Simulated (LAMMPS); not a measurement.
Molecular dynamics of a melt made from Cu (fcc), 2048 atoms, at 1220 K and 0 GPa, brought to that temperature within a few picoseconds.

All values are model results, not measurements: classical MD, pair style adp, file AlCu.adp, run in LAMMPS.

state found: liquid
density: 7.959 ± 0.001 g/cm³
volume per atom: 13.257 ± 0.002 Å³
enthalpy per atom: -3.0786 ± 0.0005 eV
first peak of g(r): 2.49 Å, height 2.9
coordination number: 13.4 (counted to 3.54 Å)
most common Cu-Cu-Cu angle: in the 3° bin centred on 55.5° (mean of all 96°)
self-diffusion coefficient of Cu (not corrected for cell size; error set to 5 % at least): (2.2 ± 0.1) × 10^-5 cm²/s
mean frequency of the velocity spectrum: 4.5 THz
cost: very roughly 15 core-minutes

Potential: file AlCu.adp of the LAMMPS distribution; its header cites Apostol and Mishin, Phys Rev B 83, 054116 (2011).

Caution: this liquid lies under the melting point of about 1330 K that EAM-type AlCu.adp gives, so it is undercooled.

States go by the mean squared displacement: a species diffuses where it passes 1.5 Å², still rises and gives D over 1e-6 cm²/s; a crystal has left its structure where atoms lie 0.35 Å off their sites on average or a cubic box changes its shape by 3 %.

The ± values are statistical; the model's systematic error is not in them.

| t (ps) | MSD (Å²) |
|---|---|
| 0.1000 | 0.246 |
| 0.2000 | 0.445 |
| 0.3000 | 0.605 |
| 0.4000 | 0.752 |
| 0.5000 | 0.893 |
| 0.6000 | 1.04 |
| 0.7000 | 1.18 |
| 0.8000 | 1.31 |
| 0.9000 | 1.45 |
| 1.100 | 1.72 |
| 1.300 | 2.00 |
| 1.500 | 2.28 |
| 1.700 | 2.55 |
| 2.000 | 2.95 |
| 2.300 | 3.36 |
| 2.700 | 3.91 |
| 3.200 | 4.59 |
| 3.700 | 5.27 |
| 4.300 | 6.08 |
| 5.000 | 7.02 |
| 5.800 | 8.10 |
| 6.800 | 9.44 |
| 7.900 | 10.9 |
| 9.200 | 12.7 |
| 10.70 | 14.7 |
| 12.50 | 17.0 |
| 14.50 | 19.7 |
| 16.90 | 22.9 |
| 19.60 | 26.4 |
| 22.80 | 30.6 |
| 26.60 | 35.7 |
| 30.90 | 41.6 |
| 36.00 | 48.8 |

| angle (°) | probability per degree, Cu-Cu-Cu |
|---|---|
| 34.50 | 0.0000 |
| 37.50 | 0.0003 |
| 40.50 | 0.0018 |
| 43.50 | 0.0051 |
| 46.50 | 0.0090 |
| 49.50 | 0.0121 |
| 52.50 | 0.0144 |
| 55.50 | 0.0152 |
| 58.50 | 0.0146 |
| 61.50 | 0.0126 |
| 64.50 | 0.0105 |
| 67.50 | 0.0085 |
| 70.50 | 0.0073 |
| 73.50 | 0.0063 |
| 76.50 | 0.0059 |
| 79.50 | 0.0059 |
| 82.50 | 0.0062 |
| 85.50 | 0.0066 |
| 88.50 | 0.0072 |
| 91.50 | 0.0081 |
| 94.50 | 0.0088 |
| 97.50 | 0.0096 |
| 100.5 | 0.0103 |
| 103.5 | 0.0106 |
| 106.5 | 0.0109 |
| 109.5 | 0.0106 |
| 112.5 | 0.0103 |
| 115.5 | 0.0096 |
| 118.5 | 0.0092 |
| 121.5 | 0.0082 |
| 124.5 | 0.0076 |
| 127.5 | 0.0069 |
| 130.5 | 0.0064 |
| 133.5 | 0.0060 |
| 136.5 | 0.0057 |
| 139.5 | 0.0055 |
| 142.5 | 0.0052 |
| 145.5 | 0.0050 |
| 148.5 | 0.0048 |
| 151.5 | 0.0045 |
| 154.5 | 0.0041 |
| 157.5 | 0.0037 |
| 160.5 | 0.0033 |
| 163.5 | 0.0029 |
| 166.5 | 0.0024 |
| 169.5 | 0.0018 |
| 172.5 | 0.0014 |
| 175.5 | 0.0008 |
| 178.5 | 0.0003 |
